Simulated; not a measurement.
Total g(r) from a molecular-dynamics run [in the run: mean pressure -1.2 GPa against a target of 0; Γ point only, which a denser mesh shifts by 0.2 GPa in pressure and 0.03 eV/Å in forces]. Computed with PBE (plane waves, PAW).

| r (Å) | g(r) |
|---|---|
| 1.02 | 0.00 |
| 1.14 | 0.00 |
| 1.26 | 0.00 |
| 1.38 | 0.00 |
| 1.50 | 0.00 |
| 1.62 | 0.04 |
| 1.74 | 0.90 |
| 1.86 | 2.90 |
| 1.98 | 2.44 |
| 2.10 | 1.07 |
| 2.22 | 0.33 |
| 2.34 | 0.07 |
| 2.46 | 0.02 |
| 2.58 | 0.01 |
| 2.70 | 0.06 |
| 2.82 | 0.35 |
| 2.94 | 1.13 |
| 3.06 | 2.23 |
| 3.18 | 2.53 |
| 3.30 | 1.93 |
| 3.42 | 1.38 |
| 3.54 | 1.33 |
| 3.66 | 1.54 |
| 3.78 | 1.45 |
| 3.90 | 0.97 |
| 4.02 | 0.52 |
| 4.14 | 0.29 |
| 4.26 | 0.34 |
| 4.38 | 0.48 |

Q: Which system gave this curve?
(A) NaCl (rock salt), crystal, 779 K
(B) AlN (zinc blende; a metastable form), crystal, 2127 K
(C) InP (zinc blende), crystal, 1007 K (so hot that an open crystal may lose its volatile element)
(D) GaSi15, liquid, 1601 K (no melting point cited, so perhaps supercooled)

A: B, AlN (zinc blende; a metastable form), crystal, 2127 K
